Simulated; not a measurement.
In_Li in ferroelectric LiNbO3: one set of geometries, relaxed with PBE, evaluated (PAW, plane waves to 420 eV, 500 eV under r2SCAN) with PBE, r2SCAN.

Cell and caveats: 120-site cell; 2×2×2 Γ-centred k-points; start: the Li site; charged states image-corrected; no spin–orbit coupling; not converged in cell size; flagged in the runs: a host whose relaxation on this sampling wasn't shown to rest, a strain field that reaches the edge of the cell.

| quantity | PBE | r2SCAN |
|---|---|---|
| host gap (eV) | 3.53 | 3.94 |
| ε(+2/+1) above the VBM (eV) | 3.30 | 3.68 |
| largest moment on one atom at charge +1 (μB) | 0.13 | 0.16 |

PBE narrows the gap by 0.41 eV against r2SCAN, the highest level run, and puts the level shown 0.38 eV lower above the valence-band maximum (from the rounded values). At charge +1 no atom holds more than 0.16 μB, so the odd electron is spread over many atoms. With the level this close under the conduction band, it may be a band-edge state shifted by the finite cell and the image correction, not a deep level of the defect.

The program is a code for electronic structure.
